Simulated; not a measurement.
A stack in vacuum: 5 layers of PtTe2, started at parallel, shifted by (2/3,1/3) (PtTe2 octahedral (1T); facing Te atop Te, which symmetry holds and which is mostly a maximum against sliding).

Method: PBE+D3(BJ) (plane waves to 420 eV, PAW). Spin–orbit coupling is left out; with elements this heavy it can move edges by tenths of an eV. Its k-point mesh 12×12×1, Fermi–Dirac width 0.05 eV. A dipole correction is on.

Problem. Predict its spacing.

Solution. 
| Quantity | Result |
|---|---|
| gap between facing atomic planes | 3.64, 3.53, 3.53, 3.64 Å |
| step of the vacuum level across the stack (top less bottom) | 0.00 eV |
| work functions of the lower and upper faces | 4.24 and 4.24 eV |
